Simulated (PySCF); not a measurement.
PySCF 2.14.0, HF/def2-svp: Zr(Cl)(I)3 ([Cl][Zr]([I])([I])[I]), 5 atoms. The geometry is a generated start, not checked to be a minimum at this level.

```python
import time
import numpy
from pyscf import lib
from pyscf import gto, scf, dft, mp, cc, sgx
lib.logger.TIMER_LEVEL = 4
t0 = time.perf_counter()

mol = gto.M(
    atom='''
Zr     0.12920000    -0.04120000    -0.10660000
Cl     1.78710000    -0.44190000    -1.57010000
I      1.04120000     0.03280000     2.52240000
I     -1.08420000     2.41680000    -0.59110000
I     -1.87340000    -1.96650000    -0.25460000
''',
    basis='def2-svp',
    ecp={'Zr': 'def2-svp', 'I': 'def2-svp'},
    max_memory=16000,
    verbose=4,
)
mf = scf.RHF(mol)
mf.max_cycle = 100
mf.chkfile = None
mf = mf.newton()
mf = mf.density_fit()
mf.kernel()
print('SCF converged:', mf.converged)
print('E(SCF) = %.10f' % mf.e_tot)
print('basis functions:', mol.nao_nr())
print('integrals held in memory:', getattr(mf, '_eri', None) is not None)
t1 = time.perf_counter()
print('wall of the SCF part: %.3f s' % (t1 - t0))
print('run ended')
```

```bash
OMP_NUM_THREADS=16 OPENBLAS_NUM_THREADS=1 python -u run.py
```

The program reports basis functions: 127.

Hardware: AMD EPYC (Zen 5), 96 cores on 1 socket, no SMT, 12 L3 cache groups.

On 16 threads, 1 BLAS thread this takes 1.7 s. Times are wall-clock medians of two to five runs, from launch to exit, with nothing else on the machine. Unless noted, each process is bound to its own block of adjacent cores. The times hold for this build (conda-forge: OpenMP (GNU), OpenBLAS with its own threads, libcint, Libxc). Scratch files lie in a memory file system.

Make this run faster without changing its result beyond 1.0 meV/atom in energy. Keep to 16 cores.

One answer among several that fit: going from two_electron_scheme = exact four-centre integrals, newton = fitted Hessian to two_electron_scheme = density fitting, newton = off (default), the fastest among the values tried that keep the result.

```diff
+mf = mf.density_fit()
-mf = mf.newton()
-mf = mf.density_fit()
```

Time: 1.7 s to 1.1 s (1.6× as fast). The SCF part goes from 0.95 s to 0.37 s. The count of Fock builds goes from 46 to 15. These two results differ by: energy 0.26 meV/atom. Others tried: two_electron_scheme = exact four-centre integrals, newton = Hessian by the SCF's own integrals (1.2 s); two_electron_scheme = density fitting, newton = Hessian by the SCF's own integrals (1.5 s). Launch, exit and the like take 0.70 s of the 1.1 s.
